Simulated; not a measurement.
Substrate model: cubic HfO2(111), 2x2 cell, 3 O-Hf-O trilayers, lowest trilayer fixed; cell 7.2 x 7.2 Å at 60°; three cation sites carry F and three O sites H, as after HF; about 9 Å thick over its heavy atoms, 12 atoms held. Computed with PBE-D3(BJ) (plane waves to 420 eV, PAW). Sampling: 2x2x1 k points. The slab states were run without spin polarisation. No spin-orbit coupling. A thicker slab, a larger cell or a denser mesh can move such energies by a tenth of an eV or more. Energies are static: no zero-point or thermal part. Relaxed states are local minima reached from one prepared geometry each.

End state of this step: SiH4 swaps its H for the surface F. Atoms near the product:

```
atom     x (Å)   y (Å)   z (Å)
------  ------  ------  ------
O(0)     8.892   1.005   8.057
O(1)     5.549   0.822   8.775
O(2)     7.086  -1.807   8.769
Hf(4)    7.199   0.024   7.583
Hf(5)   10.709   0.055   7.859
F(36)   10.529   0.172   9.841
F(37)    9.061   2.852   9.851
F(38)    5.938   0.182  11.538
H(39)    5.397   0.694   9.736
H(40)    6.878  -1.948   9.712
H(41)    7.350   4.255   9.646
Si(a0)   7.486   0.651  11.805
H(a1)    5.398   3.114   9.978
H(a2)    8.009  -0.192  12.914
H(a3)    7.464   2.090  12.162
H(a4)    8.191   0.378  10.530
```

### Question
What energy does it take to move SiH3F into the gas, one a cell, with the surface relaxed behind it, and what are its closest contacts before it leaves?

### Answer
0.40 eV. Hydrogen-bond contacts: F(38)...H(39) 1.95 Å.

The cubic phase is not the stable one at low temperature (that is monoclinic); the slab is cut from it, its cell and bottom layer are held, and the free layers may rumple.
